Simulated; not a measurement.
Consider RbCl in the rock salt structure (space group Fm-3m, No. 225).

```yaml
crystal:
  lattice:
    - [0.00000, 3.34891, 3.34891]
    - [3.34891, 0.00000, 3.34891]
    - [3.34891, 3.34891, 0.00000]
  atoms:
    - { symbol: Cl, position: [0.00000, 0.00000, 0.00000] }
    - { symbol: Rb, position: [0.50000, 0.50000, 0.50000] }
```

Cartesian axes are those of the cell as printed.

Computed with PBE, PAW, 420 eV (scalar-relativistic without spin-orbit coupling).

For the base:

```
Property    Value
--------  -------
Band gap  4.84 eV
```

The change: a free-standing slab of 3 layers (6 atoms, 2 a layer) is cut normal to the z axis, with 15 Å of vacuum and the in-plane cell held at bulk.

What does the calculation give for the band gap after the change?

The band gap shrinks by 0.144 eV (4.84 eV → 4.69 eV).

What happens to the gap character?

The gap character amounts to direct at Γ.

Stability against distortions was not tested. Labels are those of the standard path for the cell's own space group.
